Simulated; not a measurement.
We consider PbI2 (R-3m, No. 166, 6 atoms in the cell; start mp-540789), described by HSE06 (plane waves, PAW).

Numerical settings: plane-wave cutoff 460 eV, 6×6×6 k mesh, Fermi–Dirac smearing 0.01 eV, scalar-relativistic PAW data made under PBE.

Cell (relaxed with PBEsol):

```
PbI2
1.0
    2.27000     1.31059    14.19707
   -2.27000     1.31059    14.19707
    0.00000    -2.62117    14.19707
Pb I
2 4
Direct
  0.00000   0.00000   0.00000
  0.50000   0.50000   0.50000
  0.87708   0.87708   0.87708
  0.12292   0.12292   0.12292
  0.71041   0.71041   0.71041
  0.28959   0.28959   0.28959
```

Predict the band gap.


* **band gap**: 2.98 eV (on the SCF k mesh)

Note: cell and atoms aren't relaxed at this level (largest force component 0.06 eV/Å, pressure 1.2 GPa).

Spin–orbit coupling is not included; with these elements it can move the gap by several tenths of an eV or more.

A start named mp-… is a Materials Project structure, which need not be a measured phase.
